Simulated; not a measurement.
Start from Mg2Ge in the anti-fluorite structure (space group Fm-3m, No. 225; a = 6.3671 Å).

Calculations: r2SCAN (PAW; 500 eV plane waves; no spin-orbit coupling).

For the base:

* **Band gap**: 0.44 eV
* **Lattice parameter a**: 6.367 Å
* **Smallest direct gap**: 1.67 eV

Modification: a negative pressure, −2 GPa.

Problem. What does the calculation give for the band gap, lattice parameter a and smallest direct gap after the change?

Solution. The band gap increases by 0.03 eV to 0.47 eV; the lattice parameter a rises by 0.083 Å (6.367 Å → 6.450 Å); the smallest direct gap shrinks by 0.232 eV, from 1.67 eV to 1.43 eV.

Load acts through the strain it causes; cell and atoms are relaxed under it. Stability against distortions was not tested.
